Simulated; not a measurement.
HfO2: pressure series

Start from HfO2 (space group P4_2/nmc, No. 137; a = 3.568 Å, c = 5.167 Å).

Cell and atoms are relaxed at each pressure.

Computed with plane-wave PAW DFT at the PBEsol level (unnamed code 420 eV), spin-orbit coupling left out, earlier PAW set.

Candidates:
(a) pressure 3 GPa
(b) pressure 30 GPa
(c) pressure −1 GPa
(d) pressure 75 GPa
(e) pressure 50 GPa

Before the change:

| Property | Value |
|---|---|
| Band gap | 4.57 eV |

Order them by band gap, highest first.

(c) pressure −1 GPa (4.58 eV), (a) pressure 3 GPa (4.53 eV), (b) pressure 30 GPa (4.30 eV), (d) pressure 75 GPa (4.09 eV), (e) pressure 50 GPa (4.00 eV)

Spin-orbit coupling, missing from the scalar runs, can matter with Hf. Load acts through the strain it causes; cell and atoms are relaxed under it. At 75 GPa the cell has relaxed to the cubic fluorite structure (Fm-3m); at the other pressures it stays tetragonal. Stability against distortions was not tested. Competing high-pressure phases were not computed. This is not the structure that HfO2 has at room temperature and ambient pressure.
